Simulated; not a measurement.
Most stable of the computed structures of the (113) surface of germanium against the chemical potentials. Δμ(H) counts from half an H2 molecule at 0 K. Candidates: unpaired: 0 pairs of surface atoms bonded, no caps (1 Ge–Ge bonds formed); unpaired: 0 pairs of surface atoms bonded, H on every dangling bond (like top atoms buckled by 1.0 Å); 1 pair of surface atoms bonded, H on all but both atoms of one pair (paired Ge at depth 0.0 Å); 1 pair of surface atoms bonded, one H, on a one-bond Ge at depth 0.4 Å [spin start, no net moment]; 1 pair of surface atoms bonded, H on 3 of 4 dangling bonds, none on a one-bond Ge at depth 0.4 Å [spin, 1.0 μB a cell]; 1 pair of surface atoms bonded, H on both atoms of one pair (paired Ge at depth 0.0 Å) alone; 1 pair of surface atoms bonded, H on every dangling bond; 1 pair of surface atoms bonded, no caps [spin start, no net moment]; 1 pair of surface atoms bonded, H on 3 of 4 dangling bonds, none on a paired Ge at depth 0.0 Å [spin, 0.9 μB a cell]; 1 pair of surface atoms bonded, one H, on a paired Ge at depth 0.0 Å [spin, 0.9 μB a cell]. Reservoirs: Ge: germanium. These are constructed structures in small cells; real faces may alloy, dewet or reconstruct in larger ones, and not all known structures of the face are among them. Slabs of about 14 Å with all that they carry, Fermi-Dirac smearing of 0.025 eV. Bottom of the slabs: built like the top, H on every dangling bond, free. Relaxed from the named starts with such symmetry as they have, on meshes of like density; energies extrapolated to zero smearing; no spin-orbit coupling, no U. Spin-polarised runs, if any, are marked in brackets, and their order is one that fits the cell; the others ran without spin.

Computed with PBE (plane waves to 420 eV, PAW).

```json
[
 {"Δμ(H) (eV)": "-2.0", "lowest structure": "1 pair of surface atoms bonded, no caps"},
 {"Δμ(H) (eV)": "-1.5", "lowest structure": "1 pair of surface atoms bonded, no caps"},
 {"Δμ(H) (eV)": "-1.0", "lowest structure": "…"},
 {"Δμ(H) (eV)": "-0.5", "lowest structure": "…"},
 {"Δμ(H) (eV)": "0.0", "lowest structure": "…"}
]
```

Task: What belongs in the gaps?

Result: 
- -1.0, lowest structure: 1 pair of surface atoms bonded, no caps
- -0.5, lowest structure: 1 pair of surface atoms bonded, no caps
- 0.0, lowest structure: 1 pair of surface atoms bonded, H on every dangling bond
